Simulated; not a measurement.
Adsorption energy and surface dipole of Cl on the 1x1 (0001) surface of hexagonal WC (cut with top plane W), one in a 1x1 cell, started at the site 'over C at depth 1.4 Å', worked from the runs' numbers; total energies count from the potentials' own zero.

Host crystal: hexagonal WC, a metal or without a clear band gap (PBE).

Method: PBE (plane waves to 420 eV, PAW).

Model: 8-atom slab, 8.4 Å thick at the start under the adsorbate (thin: gaps and levels are the slab's own), 12x12x1 mesh, Fermi-Dirac 0.1 eV, dipole correction, 3 atoms held, the rest relaxed; start symmetry kept, larger cells not searched; no spin, no spin-orbit, no U, no dispersion correction. At the end it is bonded to 3 W. In PBE this state lies 0.10 eV over the lowest of the starts that converged ('hollow W-W-W').

```tsv
quantity	value
slab with the adsorbate	-43370.836 eV
clean slab, same cell and mesh	-42289.908 eV
reference, ½ Cl2(g)	-1079.444 eV
area of the cell	7.39 Å²
change of the step from the bottom to the top vacuum level	-1.203 eV
```

### Question
What is the adsorption energy against this reference?

### Answer
E(slab + adsorbate) − E(slab) − E(reference) = -1.48 eV, so in this state the adsorbate is more stable than in the reference, at a coverage of 13.52 a nm².

### Question
What dipole does adsorption add to the slab along the outward normal (Helmholtz relation, ε₀ = 0.005526 e/(V·Å))?

### Answer
p = −ε₀·A·ΔV = 0.049 e·Å = 0.24 D; its positive end points to the vacuum, which lowers the vacuum level.
